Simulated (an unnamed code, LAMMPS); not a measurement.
## Σ65 (810) [001] symmetric tilt, annealed from start 1, in Ge (diamond structure)

Cell 46.44 × 17.28 × 26.89 Å, Ge876, 876 atoms. Prepared with Tersoff's 1989 multicomponent potential (SiCGe.tersoff) in LAMMPS: 40 ps at 1300 K, cooling over 40 ps and minimisation with the cell free along the normal, at the potential's lattice parameter; then scaled to the PBE one. 

That structure was relaxed on with PBE, support functions at accuracy medium on the grid of 370 eV run with the unnamed code. Basis: localised support functions (accuracy medium) on a full density matrix. k-points: zone centre alone; occupations: Fermi-Dirac, 0.020 eV; spin polarisation not allowed. No spin-orbit coupling.

Geometry partly relaxed: the largest remaining force component is 0.238 eV/Å.

### Question
What does DFT change in the classical structure?

### Answer
The energy falls by 8.7 meV an atom over 14 steps; atoms move by 0.132 Å root mean square, 0.91 Å at most.
| quantity | classical minimum | after DFT steps |
|---|---|---|
| 2-fold atoms (%) | 0.0 | 0.1 |
| 3-fold atoms (%) | 2.1 | 2.6 |
| 4-fold atoms (%) | 94.5 | 94.9 |
| 5-fold atoms (%) | 3.4 | 2.4 |
| spread of bond angles (°) | 8.9 | 8.5 |
| energy over the crystal(s), each by its own level (eV/atom) | 0.139 | 0.093 |
